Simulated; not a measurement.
The complex C on the Se site + 1 H in monolayer 1H WSe2 (the Se site; H started antibonding at the neighbour) and its isolated parts, neutral cells.

Level of theory: PBE, PAW (plane waves to 420 eV). Set-up: 48-site cell; 3×3×1 Γ-centred k-points; no spin–orbit coupling; not converged in cell size.

| defect | charge | E_f, elements as references (eV) |
|---|---|---|
| C on the Se site | 0 | 2.94 |
| H interstitial started on Se | 0 | 1.94 |

**Question.** Is the neutral complex bound against these two neutral parts, and by how much?

**Answer.** The neutral complex has E_f = 3.52 eV: 2.94 + 1.94 − (3.52) = 1.36 eV, bound.
